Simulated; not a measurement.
## Ni3Ge (Pm-3m, No. 221, 4 atoms in the cell; start mp-21008): properties by level of theory

| level (code) | lattice parameter a (Å) | cohesive energy (eV/atom) |
|---|---|---|
| LDA | 3.489 | 6.06 |
| PBE | 3.578 | 4.78 |
| r²SCAN | 3.534 | 4.69 |

Caveats: the relaxation could not lower the start's symmetry, so the cell can be a saddle point above a distorted one (LDA, PBE, r²SCAN). The program's density-functional and Hartree–Fock values are scalar-relativistic unless marked +SOC, with PAW data made under PBE.

The crystal itself was run without spin with LDA, PBE, r²SCAN; a magnetic state was not tried in these runs.

Free atoms are spin-polarised, in the lowest state found; at levels without +SOC their spin–orbit coupling is left out.

Computed values are for the static lattice.

A start named mp-… is a Materials Project structure, which need not be a measured phase.

The program is a code for electronic structure.
